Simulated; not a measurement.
The starting structures come from a database of crystals and need not be the phases stable at ambient conditions.

Input:

```yaml
crystal:
  lattice:
    - [3.33360, 0.00000, 0.00000]
    - [0.00000, 6.50500, 0.00000]
    - [0.00000, 0.00000, 5.55640]
  atoms:
    - { symbol: Hf, position: [0.75000, 0.89213, 0.75132] }
    - { symbol: Hf, position: [0.25000, 0.10787, 0.24868] }
    - { symbol: Hf, position: [0.25000, 0.39213, 0.74868] }
    - { symbol: Hf, position: [0.75000, 0.60787, 0.25132] }
    - { symbol: O, position: [0.25000, 0.65855, 0.97921] }
    - { symbol: O, position: [0.75000, 0.34145, 0.02079] }
    - { symbol: O, position: [0.75000, 0.15855, 0.52079] }
    - { symbol: O, position: [0.25000, 0.84145, 0.47921] }
    - { symbol: O, position: [0.25000, 0.07660, 0.86050] }
    - { symbol: O, position: [0.75000, 0.92340, 0.13950] }
    - { symbol: O, position: [0.75000, 0.57660, 0.63950] }
    - { symbol: O, position: [0.25000, 0.42340, 0.36050] }
```

Space group of this cell: Pnma. The cell is taken as given; by r2SCAN its mean pressure is -3.4 GPa.

These are r2SCAN (plane waves, PAW) values and carry that method's errors.

The current runs along the normal of the first two printed vectors; no spin-orbit coupling. Scaled by the factor s: the length along the current (ions clamped). Meshes 10×6×6 and 10×6 across the current in all rows.

```tsv
s	mean pressure (GPa)	band gap (eV)
0.97	5.9	4.26
1.00	-3.4	3.97
1.03	-11.0	?
```

Question: Take the slope of the band gap against ln s from the two given rows, extrapolate to s = 1.03, and say what the run there gives.

Answer: Slope = (4.26 − 3.97) / ln 0.97 = -9.52 eV. The line gives 3.97 + (-9.52) × ln 1.03 = 3.69 eV. The run gives 3.70 eV, on the line within the rounding of the printed gaps.
